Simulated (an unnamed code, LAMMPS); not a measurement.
## Ladder of methods for the bulk modulus of cubic perovskite LaAlO₃ (cubic high-temperature phase)

Reference value: 215 ± 4 GPa (measured, room temperature, no zero-point or thermal correction, cubic phase above 14 GPa, extrapolated to zero pressure; as tabulated in Guennou et al. (2011), arXiv:1105.1276).

| level (code) | value (GPa) | cell (Å³/atom) | difference (%) |
|---|---|---|---|
| ionic model bush1994 (shell model, LAMMPS) | 292 | 11.17 | +36 |
| ionic model grimes1999 (shell model, LAMMPS) | 289 | 11.17 | +34 |
| LDA (unnamed code) | 223 | 10.45 | +3.7 |
| PBE (unnamed code) | 192 | 11.08 | -10.7 |
| PBE+SOC (unnamed code) | 192 | 11.08 | -10.7 |
| PBEsol (unnamed code) | 208 | 10.73 | -3.3 |
| PBEsol+SOC (unnamed code) | 208 | 10.73 | -3.3 |
| r²SCAN (unnamed code) | 212 | 10.86 | -1.4 |
| r²SCAN+SOC (unnamed code) | 212 | 10.86 | -1.4 |
| HSE06 (unnamed code) | 213 | 10.77 | -0.9 |
| PBE0 (unnamed code) | 213 | 10.78 | -0.9 |

Leaving aside ionic model bush1994 (such potentials are often fitted to it), ionic model grimes1999 (such potentials are often fitted to it): The reference is not for a static lattice or low temperature, so close values are not ranked against it.

The measured value isn't corrected to a static lattice, so vibrations enter the comparison. A static lattice is as a rule stiffer than a warm one, by over a tenth in soft solids.  Ionic model bush1994, ionic model grimes1999, LDA, PBE, PBE+SOC, PBEsol, PBEsol+SOC, r²SCAN, r²SCAN+SOC, HSE06, PBE0: the relaxation could not lower the start's symmetry, so the cell can be a saddle point above a distorted one. Each level is taken at its own relaxed cell. Cutoffs and k meshes differ between the levels. The unnamed code's density-functional and Hartree–Fock values are scalar-relativistic unless marked +SOC, with PAW data made under PBE.

Empirical potentials (ionic model bush1994, ionic model grimes1999) are fitted to chosen data: where that held the value shown, agreement is built in, and what lay outside the fit can be far off.

Differences are worked out from the printed values.

The unnamed code is a quantum-chemistry and plane-wave program.
